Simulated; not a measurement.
Consider ZnS in the zinc blende structure (space group F-43m, No. 216; a = 5.443 Å). Axes: x, y, z lie along the cube axes.

Structures relaxed with PBE (PAW, no spin-orbit coupling).

Base:

Simulated powder pattern, Cu Kα1, λ = 1.54056 Å (kinematic, ideal powder, no thermal factors, no anomalous dispersion; the 10 strongest lines at most, above 2 %, up to 2θ = 90°):

```json
[
 {"2θ (°)": "28.37", "I/Imax (%)": "100", "hkl": "(111)"},
 {"2θ (°)": "32.88", "I/Imax (%)": "12", "hkl": "(200)"},
 {"2θ (°)": "47.19", "I/Imax (%)": "61", "hkl": "(220)"},
 {"2θ (°)": "55.98", "I/Imax (%)": "41", "hkl": "(311)"},
 {"2θ (°)": "58.71", "I/Imax (%)": "3.1", "hkl": "(222)"},
 {"2θ (°)": "68.95", "I/Imax (%)": "9.2", "hkl": "(400)"},
 {"2θ (°)": "76.17", "I/Imax (%)": "16", "hkl": "(331)"},
 {"2θ (°)": "78.52", "I/Imax (%)": "3.5", "hkl": "(420)"},
 {"2θ (°)": "87.77", "I/Imax (%)": "19", "hkl": "(422)"}
]
```

After one change:

Simulated powder pattern, Cu Kα1, λ = 1.54056 Å (kinematic, ideal powder, no thermal factors, no anomalous dispersion; the 10 strongest lines at most, above 2 %, up to 2θ = 90°):

```json
[
 {"2θ (°)": "28.43", "I/Imax (%)": "100"},
 {"2θ (°)": "32.65", "I/Imax (%)": "8.1"},
 {"2θ (°)": "46.84", "I/Imax (%)": "21"},
 {"2θ (°)": "47.49", "I/Imax (%)": "40"},
 {"2θ (°)": "55.71", "I/Imax (%)": "28"},
 {"2θ (°)": "56.85", "I/Imax (%)": "13"},
 {"2θ (°)": "68.41", "I/Imax (%)": "6.3"},
 {"2θ (°)": "76.65", "I/Imax (%)": "10"},
 {"2θ (°)": "87.50", "I/Imax (%)": "13"},
 {"2θ (°)": "88.92", "I/Imax (%)": "6.2"}
]
```

**Question.** What was done to the base?
A. isotropic strain +1.88 %
B. uniaxial stress, 1 GPa compression along z
C. uniaxial strain ε_yy = +0.56 %
D. biaxial strain −1.25 %, plane normal [001], relaxed out of plane

**Answer.** B, uniaxial stress, 1 GPa compression along z. Its volume per atom is 20.06 Å³ against 20.16 Å³, and its space group is I-4m2 (No. 119).

Stability under load was not tested beyond the relaxation.
